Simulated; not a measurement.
Results of PBEsol-D3(BJ) (PAW) for CsCl-type TiCo.

Input:

Input:
```yaml
crystal:
  lattice:
    - [2.9368584343, 0.0, 0.0]
    - [0.0, 2.9368584343, 0.0]
    - [0.0, 0.0, 2.9368584343]
  atoms:
    - { symbol: Ti, position: [0.0, 0.0, 0.0] }
    - { symbol: Co, position: [0.5, 0.5, 0.5] }
basis:
  ecutwfc: 520
  ecutrho_ratio: 4
  xc_grid: 2
kpoints:
  mp_grid: { grid: [18, 18, 18] }
hamiltonian:
  xc: pbesol
  dispersion: d3bj
  pseudopotentials: { kind: paw }
scf:
  occupations: { method: fermi_dirac, width: 0.05 }
  convergence: { dr2_threshold: 0.0000000002 }
output:
  forces: true
  stress: true
  eigenvalues: true
```

Problem. How many irreducible k-points, plane waves at Γ does the program set up, and what pressure does the run end with?

Solution. 220 irreducible k-points, 691 plane waves at Γ; P = -7.70 GPa, so the cell is stretched on average and its volume would shrink at this level.

Output (set-up and result lines):

```
Crystal: 2 atoms, lattice volume = 25.331 Å³
Basis set: ecut = 520 eV, 691 PW (Γ), exchange–correlation on 48×48×48 points (8 copies of the dense FFT grid, shifted against one another)
Bands: 19, of which v1, the nominal top of the filled ones, is band 15 counted from 1 (14 counted from 0)
Symmetry: 48 space group operations
Space group: Pm-3m (ITA 221), of the structure as read, at distance tolerance 2.9e-5 Å
k-points: 220 of 5832
Functional: x = pbesol(κ = 0.804, μ = 0.12345679012345678), c = pbesol(β = 0.046)
SCF iter   1: F=—  HF=-7568.810825 eV  |F-HF|=—  |Δ(HF+E_count)|=         —  Δρ=2.49e-2  dr2=9.55e-2
SCF iter   2: F=—  HF=-7568.801774 eV  |F-HF|=—  |Δ(HF+E_count)|=   9.05e-3  Δρ=6.46e-3  dr2=5.99e-3
  ...
SCF iter   6: F=—  HF=-7568.801096 eV  |F-HF|=—  |Δ(HF+E_count)|=   1.59e-9  Δρ=3.80e-6  dr2=2.38e-9
SCF iter   7: F=-7568.801096 eV  HF=-7568.801096 eV  |F-HF|=8.19e-12  |Δ(HF+E_count)|=  2.27e-10  Δρ=4.14e-7  dr2=2.01e-11
SCF 1 converged in 7 iterations: F = -7568.801096 eV  dr2 = 2.01e-11
SCF converged after 7 iterations
Free energy (F): -7568.801096 eV
Internal energy: -7568.778209 eV  (E = F + TS)
E sigma→0 (E₀):  -7568.789652 eV
Fermi energy:    17.474993 eV
--- Forces (eV/Å), atoms counted from 1 ---
  atom   1  Ti    -0.00000000     0.00000000     0.00000000
  atom   2  Co     0.00000000    -0.00000000     0.00000000
--- Stress (GPa, compression-positive) ---
       -7.697173       0.000000       0.000000
        0.000000      -7.697173       0.000000
        0.000000       0.000000      -7.697173
  P = ⅓ Tr σ = -7.6972 GPa (-76.972 kbar)
```

The cell is one volume of an energy–volume scan, off the minimum.

The PAW data were made under PBE.

Computing time: very roughly 7 core-seconds.
